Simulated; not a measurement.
```
In2S3
1.0
    6.53280     0.00000     0.00000
    3.26640     5.65757     0.00000
    3.26640    -1.88586     5.90437
In S
4 6
Direct
  0.29015   0.35492   0.06477
  0.70985   0.64508   0.93523
  0.70985   0.14508   0.43523
  0.29015   0.85492   0.56477
  0.79734   0.25000   0.75000
  0.20266   0.75000   0.25000
  0.20266   0.54734   0.75000
  0.79734   0.45266   0.25000
  0.50000   0.95266   0.75000
  0.50000   0.04734   0.25000
```

No spin polarisation.

The values are results of PBEsol/PAW, spin-orbit coupling left out, not measurements. k-mesh 6×6×6 (Γ-centred); smearing 0.05 eV (Fermi–Dirac).

Problem. Predict the mean in-plane stress (compression positive).

Solution. +0.9 GPa.

Problem. Estimate the space group.

Solution. R-3c (No. 167).

Problem. What is the computed smallest direct gap?

Solution. 0.72 eV.

The cells carry an imposed strain or load. Stability against distortions was not tested. The cell was made from In2S3 in the corundum structure (space group R-3c, No. 167; a cell from a computed database, its experimental status unchecked) by this change: biaxial strain −0.62 %, plane normal [001], relaxed out of plane.
